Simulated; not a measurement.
```
CELL_PARAMETERS angstrom
      4.04958     0.00000     0.00000
     -2.02479     3.50704     0.00000
      0.00000     0.00000    38.81507
ATOMIC_POSITIONS crystal
  Al 0.33333 0.66667 0.99878
  P  0.33333 0.66667 0.06058
  Al 0.66667 0.33333 0.07947
  P  0.66667 0.33333 0.14124
  Al 0.33333 0.66667 0.16011
  P  0.33333 0.66667 0.22189
  Al 0.66667 0.33333 0.24079
  P  0.66667 0.33333 0.30257
  Al 0.33333 0.66667 0.32151
  P  0.33333 0.66667 0.38329
  Al 0.66667 0.33333 0.40208
  P  0.66667 0.33333 0.46389
  Ga 0.33333 0.66667 0.48325
  As 0.33333 0.66667 0.54760
  Ga 0.66667 0.33333 0.56921
  As 0.66667 0.33333 0.63354
  Ga 0.33333 0.66667 0.65520
  As 0.33333 0.66667 0.71953
  Ga 0.66667 0.33333 0.74117
  As 0.66667 0.33333 0.80549
  Ga 0.33333 0.66667 0.82711
  As 0.33333 0.66667 0.89142
  Ga 0.66667 0.33333 0.91312
  As 0.66667 0.33333 0.97739
```

Methods: PBE (plane waves to 420 eV, PAW); HSE06 (plane waves to 420 eV, PAW). Geometries and values that name no level are of the first. Scalar-relativistic, without spin–orbit coupling; PBE gaps are too small against experiment. Its k-point mesh 9×9×1, Fermi–Dirac width 0.01 eV. HSE06 ran on meshes of its own (6×6×3); its edges and gaps are taken over the mesh and over extra points off it, mostly where PBE has its edges.

Q: This cell holds two materials in layers. Name them, and give its gap and band alignment.

A: A (0001) superlattice of 6 layers of AlP and 6 of GaAs (both in the wurtzite type), in-plane lattice that of GaAs; the cell holds Al6P6Ga6As6 (AlP and GaAs held in this type, which need not be the stable form). Offsets are the edge of GaAs less that of AlP.
The strain of bulk AlP held on this lattice, in plane and along the normal comes out as +4.16 %, then -1.87 %, the PBE gap of the superlattice over the mesh and listed points off it comes out as 0.61 eV and the slope of the mean potential energy in AlP is +0.8 MV/cm × e. The slope of the mean potential energy in GaAs is -0.3 MV/cm × e and the valence offset, GaAs less AlP (PBE) is +0.68 eV. The valence offset, GaAs less AlP (HSE06 edges on the PBE line-up) is +0.76 eV and the conduction offset, GaAs less AlP (HSE06 edges on the PBE line-up) is -0.40 eV. The alignment (HSE06 edges on the PBE line-up) is type I (straddling).
